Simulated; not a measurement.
A structure of TiSe2 on HfS2 (HfS2 octahedral (1T); TiSe2 octahedral (1T); layers strained to one cell) off equilibrium:

```yaml
crystal:
  lattice:
    - [3.61773, 0.00000, 0.00000]
    - [-1.80887, 3.13305, 0.00000]
    - [0.00000, 0.00000, 27.10000]
  atoms:
    - { symbol: S, position: [0.66667, 0.33333, 0.33210] }
    - { symbol: Hf, position: [0.00000, 0.00000, 0.38561] }
    - { symbol: S, position: [0.33333, 0.66667, 0.43911] }
    - { symbol: Se, position: [0.66667, 0.33333, 0.55351] }
    - { symbol: Ti, position: [0.33333, 0.66667, 0.61070] }
    - { symbol: Se, position: [0.00000, 0.00000, 0.66790] }
```

These are PBE (plane waves to 420 eV, PAW) values and carry that method's errors. Scalar-relativistic, without spin–orbit coupling; the runs are not spin-polarised. Its k-point mesh 15×15×1, Fermi–Dirac width 0.05 eV. A dipole correction is on.

Q: What forces act on the atoms (eV/Å, in the order given)?

A: 
| atom | Fx | Fy | Fz |
|---|---|---|---|
| S1 | 0.000 | 0.000 | -0.144 |
| Hf2 | 0.000 | 0.000 | -0.044 |
| S3 | 0.000 | 0.000 | 0.063 |
| Se4 | 0.000 | 0.000 | 0.439 |
| Ti5 | 0.000 | 0.000 | 0.006 |
| Se6 | 0.000 | 0.000 | -0.320 |
